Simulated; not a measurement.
Consider ScCuO2 (space group P6_3/mmc, No. 194; a = 3.203 Å, c = 11.284 Å).

Now apply this change: every lattice vector is stretched by 1.06 %; the atoms relax in the strained cell.

Levels (PAW): PBEsol (420 eV, no SOC); r2SCAN (500 eV, no spin-orbit coupling); HSE06 (420 eV, without spin-orbit coupling).

One geometry, relaxed with PBEsol, under each level:

```tsv
level	band gap	lowest conduction level above the VBM at special points	pressure
PBEsol	2.33 eV	M 2.33 eV; Γ 2.50 eV; L 2.58 eV; K 2.88 eV	-4.63 GPa
r2SCAN	2.57 eV	M 2.57 eV; Γ 2.80 eV; L 2.83 eV; K 3.12 eV	-2.55 GPa
HSE06	3.70 eV	M 3.70 eV; Γ 4.04 eV; L 3.99 eV	–
```

Single points use the geometry relaxed with PBEsol. Their cutoffs differ, which shifts pressures a little. HSE06 was sampled on its mesh, a few special points and the semilocal edge points, so its gap is an upper bound. Whether these cells are dynamically stable was not tested. No Hubbard U is applied. All final runs are without spin polarisation.
